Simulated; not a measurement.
WS2 monolayer (WS2 trigonal-prismatic (1H)), on its own PBE+D3(BJ) lattice.

```xyz
3
Lattice="3.1594 0.0000 0.0000 -1.5797 2.7361 0.0000 0.0000 0.0000 21.1400" Properties=species:S:1:pos:R:3 pbc="T T T"
S      1.5797     0.9120     8.9939
W      0.0000     1.8241    10.5700
S      1.5797     0.9120    12.1461
```

Values marked by level come from PBE+D3(BJ) (plane waves to 420 eV, PAW); PBE+D3(BJ) with spin-orbit coupling (plane waves to 420 eV, PAW). Geometries and values that name no level are of the first. Values not marked SOC have no spin–orbit coupling. Its k-point mesh 12×12×1, Fermi–Dirac width 0.01 eV.

All levels ran on one geometry.

```
level       mesh  gap (eV)
-------  -------  --------
PBE      12×12×1      1.92
PBE+SOC  12×12×1      1.63
```

Without SOC the gap is direct, at K. With SOC it is indirect on this lattice: the valence maximum stays at K, the conduction minimum lies about halfway between Γ and K, and the direct gap at K is 1.66 eV.

Problem. How far does spin–orbit coupling split the edges at K?

Solution. The top two valence levels by 421 meV, the lowest two conduction levels by 35 meV (PBE+SOC).
